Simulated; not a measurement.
## PBE against PBEsol: BC5, B → Pb

The parent structure is BC5 (space group I-4m2, No. 119; a = 2.513 Å, c = 11.411 Å; a cell from a computed database, its experimental status unchecked).

(Cell as relaxed with PBE.)

Levels (PAW): PBE (420 eV, scalar-relativistic without spin-orbit coupling); PBEsol (420 eV, without spin-orbit coupling).

Each level relaxes its own structure.

```tsv
base	PBE	PBEsol
volume per atom	6.01 Å³	5.92 Å³
lattice parameter a	2.513 Å	2.499 Å
band gap	zero	zero
```

Modification: full substitution B → Pb, then cell and atoms are relaxed.

| quantity | PBE | PBEsol |
|---|---|---|
| shortest interatomic distance | 1.544 Å | ___ |
| c/a ratio | 6.258 | ___ |

Question: What does PBEsol give?

Answer: 
- shortest interatomic distance, PBEsol: 1.533 Å
- c/a ratio, PBEsol: 6.219

PBE's shortest interatomic distance lies 0.011 Å above PBEsol's (0.7 %); PBE's c/a ratio lies 0.0384 above PBEsol's. Neither level is exact; PBEsol is the comparison here, not a measurement.

Whether these cells are dynamically stable was not tested. As relaxed here, PbC5 is a hypothetical phase, not in the database extracts checked. The final runs are not spin-polarised. An odd electron count without spin: BC5. PbC5 changed shape or symmetry markedly on relaxing and may have left the parent's structure type.
